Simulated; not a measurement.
Amorphous Si$_{18}$O$_{26}$C$_{12}$H$_{24}$

It comes from a melt-quench run on a machine-learned potential (CHGNet), relaxed afterwards by DFT. O atoms were pushed apart under 1.9 Å during the dynamics, to hinder bonds among them. The hot cell started wider than the set density and was brought back towards it in steps. It is the lowest in DFT energy of 2 quenches. It is a model cell: composition and starting density were chosen by hand, and all elements were melted together. No dispersion term was used.

Methods: PBE, scalar-relativistic without spin-orbit coupling; r2SCAN, scalar-relativistic without spin-orbit coupling; HSE06, scalar-relativistic without spin-orbit coupling. Geometry, pressure, stress and energy are those of the PBE run. Its sampling: a 2×2×2 Γ-centred mesh; Fermi-Dirac width 0.01 eV; collinear spin, started from moments on atoms (at the end a net moment of 0.0 μB, with unpaired spins of both signs, a broken-symmetry state; no other order was tried). Other functionals are single points at the zone centre (r2SCAN at 500 eV; exact exchange cut at the cell's faces), free to take moments where seeds were set. In the spin-polarised cell the level spacing at the Fermi energy can part levels of unlike spin. At PBE the levels at both edges of the gap are localised (band-tail or defect states), and the nearest spread-out levels lie 3.9 eV apart at the zone centre.

| Quantity | Result |
|---|---|
| Number of atoms in the cell | 80 |
| Density (volume relaxed, without dispersion) | 1.63 g/cm³ |
| Volume per atom | 13.89 Å³ |
| Pressure on a 2×2×2 Γ-centred mesh | -0.02 GPa |
| Largest force and stress component on that mesh (the relaxation ran on the zone centre alone) | 0.05 eV/Å and 1.1 GPa |
| Energy relative to alpha cristobalite + CH4 gas + 6H silicon carbide + graphite (lowest mix at this level among the phases computed, not always the ambient ones) | 0.468 eV/atom |
| Level spacing at the Fermi energy on a 2×2×2 Γ-centred mesh (PBE) | 0.66 eV |
| Level spacing at the Fermi energy at the zone centre (PBE) | 0.65 eV |
| Level spacing at the Fermi energy at the zone centre (r2SCAN) | 1.26 eV |
| Level spacing at the Fermi energy at the zone centre (HSE06) | 1.96 eV |
| Net moment | 0.00 μB (unpaired spins of both signs, a broken-symmetry state) |

Cut-offs for bonds: Si-Si 2.60 Å, Si-O 2.00 Å, Si-C 2.19 Å, Si-H 1.70 Å, O-O 1.58 Å, O-C 1.74 Å, O-H 1.18 Å, C-C 1.78 Å, C-H 1.32 Å, H-H 0.90 Å. Two cations that share two anions don't count as bonded, nor two that share one unless they lie closer than Si-Si 2.38 Å, Si-C 2.00 Å, C-C 1.63 Å.

| Item | Result |
|---|---|
| Mean coordination of Si | 3.94 (1 with 3, 17 with 4) |
| Mean coordination of O | 2.00 (1 with 1, 24 with 2, 1 with 3) |
| Mean coordination of C | 3.58 (5 with 3, 7 with 4) |
| Mean coordination of H | 1.00 (24 with 1) |
| Mean Si-O bond | 1.666 Å (spread 0.040 Å, 40 counted) |
| Mean Si-C bond | 1.895 Å (spread 0.056 Å, 17 counted) |

Its density started from a set value of 1.50 g/cm³. Cooling (nominally 500 K/ps over its main leg) ran many orders faster than in experiment, which tends to leave more defects and strain. Values belong to this one cell and scatter from quench to quench. The volume was free in the relaxation, at fixed shape. Stress components on the final sampling reach 1.1 GPa. The cell holds free molecules (1 H2).
